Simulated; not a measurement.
Structure of liquid or glassy (it is in mid-quench) carbon (C$_{64}$) (periodic cell): The frame is taken from the quench, at a set temperature of 3262 K (mean kinetic temperature of the ramp that ends there 3521 K), run with the CHGNet potential and a short-range wall. The volume is set by the preparation, not predicted. It is a model cell: composition and starting density were chosen by hand, and all elements were melted together. The stretch lasted under a few ps.

```yaml
crystal:
  lattice:
    - [8.41779, 0.00000, 0.00000]
    - [0.00000, 8.41779, 0.00000]
    - [0.00000, 0.00000, 8.41779]
  atoms:
    - { symbol: C, position: [0.66135, 0.67756, 0.18171] }
    - { symbol: C, position: [0.69635, 0.07756, 0.29849] }
    - { symbol: C, position: [0.82460, 0.74091, 0.89669] }
    - { symbol: C, position: [0.24752, 0.65357, 0.49330] }
    - { symbol: C, position: [0.33490, 0.50434, 0.12066] }
    - { symbol: C, position: [0.93236, 0.01889, 0.51974] }
    - { symbol: C, position: [0.44377, 0.11533, 0.00291] }
    - { symbol: C, position: [0.65671, 0.84072, 0.65899] }
    - { symbol: C, position: [0.83379, 0.18508, 0.25584] }
    - { symbol: C, position: [0.29805, 0.15403, 0.91769] }
    - { symbol: C, position: [0.46436, 0.93347, 0.04582] }
    - { symbol: C, position: [0.06924, 0.67704, 0.51014] }
    - { symbol: C, position: [0.96781, 0.67943, 0.67055] }
    - { symbol: C, position: [0.35250, 0.19518, 0.53402] }
    - { symbol: C, position: [0.29878, 0.27157, 0.68760] }
    - { symbol: C, position: [0.22447, 0.65605, 0.33343] }
    - { symbol: C, position: [0.13133, 0.72427, 0.07446] }
    - { symbol: C, position: [0.33471, 0.01800, 0.34566] }
    - { symbol: C, position: [0.14291, 0.06216, 0.13602] }
    - { symbol: C, position: [0.67638, 0.73039, 0.97044] }
    - { symbol: C, position: [0.90943, 0.49456, 0.31777] }
    - { symbol: C, position: [0.61882, 0.31846, 0.54825] }
    - { symbol: C, position: [0.22604, 0.31092, 0.82335] }
    - { symbol: C, position: [0.53662, 0.52407, 0.81020] }
    - { symbol: C, position: [0.76697, 0.31349, 0.97502] }
    - { symbol: C, position: [0.38301, 0.76074, 0.54735] }
    - { symbol: C, position: [0.38313, 0.78581, 0.71354] }
    - { symbol: C, position: [0.06134, 0.06299, 0.40398] }
    - { symbol: C, position: [0.68025, 0.44866, 0.04546] }
    - { symbol: C, position: [0.08624, 0.70106, 0.80924] }
    - { symbol: C, position: [0.51362, 0.81333, 0.41459] }
    - { symbol: C, position: [0.53147, 0.16322, 0.31223] }
    - { symbol: C, position: [0.52288, 0.86661, 0.76100] }
    - { symbol: C, position: [0.20916, 0.60571, 0.78857] }
    - { symbol: C, position: [0.63608, 0.55215, 0.91885] }
    - { symbol: C, position: [0.02811, 0.60578, 0.36261] }
    - { symbol: C, position: [0.14694, 0.11287, 0.96792] }
    - { symbol: C, position: [0.24602, 0.78130, 0.14690] }
    - { symbol: C, position: [0.40470, 0.64570, 0.79314] }
    - { symbol: C, position: [0.93185, 0.09024, 0.95448] }
    - { symbol: C, position: [0.52877, 0.72766, 0.26435] }
    - { symbol: C, position: [0.99471, 0.76829, 0.96394] }
    - { symbol: C, position: [0.84844, 0.07511, 0.81012] }
    - { symbol: C, position: [0.76371, 0.99485, 0.44695] }
    - { symbol: C, position: [0.60210, 0.39404, 0.72786] }
    - { symbol: C, position: [0.23972, 0.06529, 0.45282] }
    - { symbol: C, position: [0.52829, 0.82986, 0.94617] }
    - { symbol: C, position: [0.76528, 0.52697, 0.20010] }
    - { symbol: C, position: [0.77427, 0.30908, 0.51355] }
    - { symbol: C, position: [0.47250, 0.38538, 0.10286] }
    - { symbol: C, position: [0.25391, 0.95864, 0.21557] }
    - { symbol: C, position: [0.47817, 0.22192, 0.12562] }
    - { symbol: C, position: [0.83304, 0.78564, 0.72314] }
    - { symbol: C, position: [0.89775, 0.08473, 0.65048] }
    - { symbol: C, position: [0.02238, 0.11295, 0.25767] }
    - { symbol: C, position: [0.84703, 0.17933, 0.04855] }
    - { symbol: C, position: [0.86253, 0.33911, 0.35269] }
    - { symbol: C, position: [0.34455, 0.66854, 0.20623] }
    - { symbol: C, position: [0.84118, 0.24294, 0.70407] }
    - { symbol: C, position: [0.62799, 0.90107, 0.49181] }
    - { symbol: C, position: [0.51045, 0.25092, 0.45027] }
    - { symbol: C, position: [0.20484, 0.53348, 0.04778] }
    - { symbol: C, position: [0.73342, 0.33174, 0.80153] }
    - { symbol: C, position: [0.20429, 0.46415, 0.87043] }
```

These are PBE, scalar-relativistic without spin-orbit coupling (plane waves to 420 eV, PAW) values and carry that method's errors. Sampling: one k-point at (1/4, 1/4, 1/4); Fermi-Dirac width 0.1 eV; no spin polarisation.

Question: What static pressure (without the ions' kinetic part) does the frame have on this sampling and cutoff?

Answer: -21.2 kbar

Question: Give the DFT forces beside those of the CHGNet potential, and the mean absolute difference of the components.

Answer: 
```tsv
atom	Fx	Fy	Fz	Fx CHGNet	Fy CHGNet	Fz CHGNet
C1	2.55	-0.37	-1.18	1.63	-0.21	-1.00
C2	2.83	1.22	2.66	1.85	1.92	3.39
C3	3.95	3.28	-0.01	3.10	2.37	-0.16
C4	1.18	4.40	0.41	0.62	4.16	-0.05
C5	6.45	-0.50	2.87	6.70	-0.63	2.63
C6	0.75	-2.16	-9.72	-0.97	-1.22	-5.90
C7	-0.66	-2.28	2.40	-0.41	-3.23	1.77
C8	1.78	0.82	0.83	1.96	-0.05	1.00
C9	3.41	0.27	-5.57	4.38	-0.64	-6.34
C10	-2.71	1.90	-1.60	-3.97	1.60	-0.57
C11	-0.35	3.82	0.06	-0.27	3.20	-1.49
C12	-2.93	-2.98	2.22	-2.68	-2.29	3.08
C13	2.30	4.33	-0.93	2.20	3.88	-1.05
C14	-2.50	3.03	4.05	-2.30	2.74	4.80
C15	1.35	-2.62	-5.15	1.48	-1.94	-6.36
C16	0.22	-4.01	0.75	-1.35	-3.22	1.41
C17	-7.54	-6.33	-6.19	-9.80	-7.27	-7.08
C18	3.54	-1.82	-4.09	3.23	-2.26	-4.67
C19	-2.11	1.35	0.48	-1.47	1.34	0.88
C20	-4.49	-3.15	4.63	-2.57	-4.04	4.68
C21	-2.50	1.40	-3.94	-2.50	-0.40	-3.62
C22	-0.69	2.67	2.10	-0.71	2.90	2.91
C23	3.84	-1.55	-0.70	3.79	-2.67	-0.79
C24	-5.41	0.09	-6.07	-4.70	0.14	-5.13
C25	-1.84	-0.76	-1.11	-1.36	0.43	-0.87
C26	-2.16	-2.11	-2.91	-1.44	-2.06	-3.14
C27	3.04	3.30	-4.69	3.88	1.82	-2.34
C28	-0.04	-0.25	6.54	0.47	-0.42	2.71
C29	1.52	-2.69	3.02	0.69	-2.23	3.20
C30	-7.05	3.46	-0.44	-5.33	1.85	-0.98
C31	-2.94	-1.96	0.96	-2.48	-0.70	1.90
C32	0.71	-3.25	-4.41	0.47	-2.52	-4.62
C33	2.88	-0.78	2.46	2.23	-0.93	2.14
C34	7.20	-2.93	-0.08	5.88	-2.07	0.33
C35	4.51	5.74	8.06	3.75	6.35	6.34
C36	1.09	1.36	2.16	1.79	0.73	0.36
C37	-1.95	-2.45	3.79	-1.56	-2.24	2.91
C38	2.80	9.67	3.13	4.29	10.04	3.18
C39	-4.83	-3.34	0.45	-5.68	-3.10	-0.32
C40	3.40	-2.24	-5.11	3.38	-1.19	-3.00
C41	-3.10	1.42	1.25	-2.14	-0.66	-0.14
C42	1.96	-3.30	-3.52	4.36	-2.77	-1.75
C43	3.52	-1.79	-1.98	2.37	0.53	-1.77
C44	-2.90	-0.58	-3.93	-2.24	-0.40	-3.40
C45	-0.82	-1.34	-3.52	0.64	-1.87	-3.18
C46	-1.00	4.58	3.96	-1.46	4.26	4.34
C47	2.78	0.98	-2.96	1.50	2.24	-2.42
C48	-0.41	2.56	-1.53	-1.27	3.16	-0.84
C49	4.22	0.84	0.05	3.27	0.48	1.13
C50	-1.09	3.04	0.43	-0.47	0.96	0.39
C51	1.38	-3.10	-4.65	0.73	-1.64	-3.13
C52	0.12	-0.50	1.21	-0.18	1.06	2.23
C53	-3.19	-3.02	0.45	-3.30	-1.70	0.55
C54	-0.99	3.25	10.80	0.23	1.58	6.65
C55	-0.84	-1.14	-2.60	-1.78	-0.54	0.18
C56	-4.62	7.03	5.11	-3.30	5.00	4.64
C57	-2.99	-3.47	3.07	-1.61	-1.87	3.55
C58	5.62	-3.17	3.50	6.07	-2.92	3.37
C59	-1.35	1.62	-4.00	-1.42	0.28	-4.76
C60	5.67	-1.46	4.63	4.06	-1.11	2.89
C61	-6.06	-0.89	2.79	-5.16	-1.24	2.11
C62	-5.58	-0.28	-6.02	-5.88	0.28	-6.12
C63	3.70	-3.11	2.67	2.11	-2.44	1.26
C64	-2.65	0.26	4.68	-1.31	1.40	4.08
```
(forces in eV/Å)
Mean absolute difference 0.830 eV/Å against an r.m.s. DFT component of 3.42 eV/Å.
